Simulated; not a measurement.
Start of a relaxation of blue-P on blue-P (facing P atop P, which symmetry holds and which is mostly a maximum against sliding; blue-P a predicted or substrate-bound sheet, here free):

```
CELL_PARAMETERS angstrom
      3.25388     0.00000     0.00000
     -1.62694     2.81794     0.00000
      0.00000     0.00000    23.83000
ATOMIC_POSITIONS crystal
  P  0.33333 0.66667 0.37768
  P  0.66667 0.33333 0.42971
  P  0.66667 0.33333 0.57029
  P  0.33333 0.66667 0.62232
```

Level of theory: PBE+D3(BJ) (plane waves to 420 eV, PAW). Scalar-relativistic, without spin–orbit coupling. Its k-point mesh 12×12×1, Fermi–Dirac width 0.01 eV. A dipole correction is on.

Held fixed: the whole cell; free forces relaxed under 0.012 eV/Å.

What does it relax into, and how much energy is released?

The energy falls by 0.072 eV, and the end has space group P-6m2, which the start had and the run cannot lower; the largest move of an atom within the cell is 0.278 Å (P1).

```
CELL_PARAMETERS angstrom
      3.25388     0.00000     0.00000
     -1.62694     2.81794     0.00000
      0.00000     0.00000    23.83000
ATOMIC_POSITIONS crystal
  P  0.33333 0.66667 0.36600
  P  0.66667 0.33333 0.41826
  P  0.66667 0.33333 0.58174
  P  0.33333 0.66667 0.63400
```
